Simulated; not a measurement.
**B_Si in metastable TiSi2 (Cmcm)**

Level of theory: PBE, PAW (plane waves to 420 eV). Cell and caveats: 144-site cell; 3×3×4 shifted k-points; start: the Si(1) site; no Hubbard U; energies good to tenths of an eV; the relaxation kept the symmetry of the starting site; flagged in the runs: a host that isn't quite at rest in this cell.

Neighbours after relaxation, in Å: of the B atom: Si 2.35, Si 2.35, Si 2.35, Si 2.35.

Formation energies E_f are those of the neutral cell. Chemical conditions: Si-rich (Δμ(Si) = 0.00 eV, Δμ(B) = -0.75 eV, bounded by TiB2 (P6/mmm); only phases computed here count, gases as isolated molecules at 0 K); Ti-richest allowed (Δμ(Si) = -0.15 eV, Δμ(B) = -0.90 eV, bounded by TiSi (Pnma), TiB2 (P6/mmm); only phases computed here count, gases as isolated molecules at 0 K). Reference phases: B: alpha boron, Si: silicon.

```json
[
 {"charge": "0", "moment (μB)": "not spin-polarised", "largest move off a lattice site (Å)": "0.17", "E_f, Si-rich (eV)": "1.95", "E_f, Ti-richest allowed (eV)": "1.95"}
]
```

Flagged in the runs: a host that isn't quite at rest in this cell.

All states together cost about 2.3 core-hours (a rough figure).
